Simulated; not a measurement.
# Report: rocksalt TlBr (Fm-3m), uniaxial stress along [001]

Cell and atoms are relaxed with PBEsol to each stress (compression positive); bands and masses by PBEsol with spin-orbit coupling, rigid bands (plane waves, PAW). Strains are changes of length against the unloaded cell.

```xyz
2
Lattice="0.0000 3.2800 3.2800 3.2800 0.0000 3.2800 3.2800 3.2800 0.0000" Properties=species:S:1:pos:R:3 pbc="T T T"
Tl     0.0000     0.0000     0.0000
Br     3.2800     3.2800     3.2800
```

```tsv
stress (GPa)	strain [001] (%)	strain [100] (%)	gap (eV)	mₑ* [001]	mₑ* [100]	mₕ* [001]	mₕ* [100]
-1.00	2.61	-0.33	1.664	0.32	0.31	0.51	0.35
0	0	0	1.600	0.30	0.30	0.37	0.37
1.00	-1.86	0.24	1.539	0.29	0.30	0.30	0.39
2.00	-3.35	0.45	1.477	0.28	0.30	0.25	0.41
```

[001] is the direction of the load; [010] strains as [100]. Masses are conductivity masses at 300 K in electron masses.

From the two loads next to zero, find the Young modulus and the ratio of transverse to axial strain.

Between -1.00 and 1.00 GPa the strain along [001] changes by -4.47 % and that along [100] by 0.57 %. The modulus is 2.00/0.0447 = 45 GPa and the ratio of the strains 0.13 (PBEsol, atoms relaxed). Along [001] C₁₁ = E(1 − ν)/((1 + ν)(1 − 2ν)) and C₁₂ = C₁₁ν/(1 − ν), which gives C₁₁ ≈ 46 GPa and C₁₂ ≈ 6.8 GPa.

How fast does the gap move on either side of zero load?

Under tension, (1.664 − 1.600) eV over -1.00 GPa = -64 meV/GPa, or about 2.5 eV per unit strain; under compression, (1.539 − 1.600) eV over 1.00 GPa = -61 meV/GPa, or about 3.3 eV per unit strain. The two slopes part by 3 meV/GPa; gaps are resolved to about 0.01 eV, which allows 20 meV/GPa, so these rows don't tell them apart.

Take the carrier density and the relaxation time as fixed, so that ρ ∝ m*. What gauge factor (Δρ/ρ)/ε follows for current along [001] at the loads next to zero?

holes at -1.00 GPa: (0.51/0.37 − 1)/0.0261 ≈ 14; holes at 1.00 GPa: (0.30/0.37 − 1)/-0.0186 ≈ 10. These are means over a finite load; the small-strain gauge factor differs, most where the load has already emptied the upper valleys or bands. Carriers and loads whose mass moves by under 12 % aren't resolved and aren't listed. The change of shape, which adds a term of order 1 to 2, and that of the scattering between valleys or bands are left out.

Masses are those of dilute carriers in rigid bands with one relaxation time, without polarons. Third decimals of gaps are kept for the arithmetic. Every relaxation keeps the rocksalt phase (space group I4/mmm under this load), so a transition, a distortion that breaks the symmetry or fracture can't show.

TlBr (Fm-3m) is not the form stable at room temperature and pressure; it is a metastable, high-pressure, high- or low-temperature or hypothetical form.
